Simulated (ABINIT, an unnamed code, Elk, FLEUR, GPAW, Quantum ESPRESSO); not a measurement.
# One structure in several programs: MgSe (Fm-3m, 2 atoms in the cell)

Self-consistent single point.

```
MgSe
1.0
    0.00000     2.73000     2.73000
    2.73000     0.00000     2.73000
    2.73000     2.73000     0.00000
Mg Se
1 1
Cartesian
  0.00000   0.00000   0.00000
  2.73000   2.73000   2.73000
```

All programs got the same cell, k-point mesh and kind of occupations (in the unnamed code's words: kpoints.mp_grid.grid = 8 8 8; scf.occupations.method = fermi_dirac; scf.occupations.width = 0.01 eV); potentials, basis and cutoffs are each program's usual ones.

| code | model | pressure (GPa) | gap on the mesh (eV) | cutoff |
|---|---|---|---|---|
| ABINIT | PBE, norm-conserving pseudopotentials (PseudoDojo nc-sr-05 PBE standard) | 1.74 | 1.808 | 1170 eV |
| Quantum ESPRESSO | PBE, PseudoDojo standard norm-conserving (PBE) pseudopotentials | 1.75 | 1.808 | 90 Ry |
| FLEUR | PBE, all-electron FLAPW (FLEUR), scalar-relativistic valence | – | 1.996 | Kmax 4.3 1/bohr |
| unnamed code | PBE, default PAW files | 1.69 | 1.817 | 420 eV |
| Elk | PBE, all-electron FP-LAPW, Elk's shipped species files, APW+lo basis with extra local orbitals | – | 1.619 | rgkmax 8 |
| GPAW | PBE, GPAW PAW datasets PBE (gpaw-data 1.0.1) | 1.65 | 1.813 | 800 eV |

A dash marks a value that a program does not give, or that is left out as unsure.

Gaps are read on the mesh.

The spread over the programs that give each value: pressure within 0.10 GPa; gap on the mesh within 0.377 eV.

The starting cell has typed, rounded lattice constants, without a prior relaxation at this level.

### Question
Why do the programs differ, and what cannot be compared?

### Answer
Differences of this kind can come from the potentials, where these differ, and from what each basis and cutoff leave unconverged. The valence holds different numbers of electrons (ABINIT 26, Quantum ESPRESSO 26, FLEUR 26, the unnamed code 26, GPAW 16). The zero of total energies and Fermi levels follows the potentials and each program's conventions, so they are not compared here. FLEUR and Elk treat all electrons, but the usual bases taken here (sphere radii, linearisation, local orbitals, empty states) were not tested for convergence, so the values are no reference for the others. The unnamed code's pressure is given at a fixed set of plane waves, as the other plane-wave codes print theirs. In the gap, FLEUR (by 0.186) and Elk (by 0.192) lie more than 0.12 eV from the median of the plane-wave programs, on opposite sides. Both treat all electrons with the same functional, so the 0.377 eV between them is numerical: at least one of these two gaps is not converged, and the spread is no measure of PBE's uncertainty.

Left out of this page: CP2K and SIESTA (unsound by tests on forces, stress, charge or solver warnings).

Keys are those of the unnamed code.
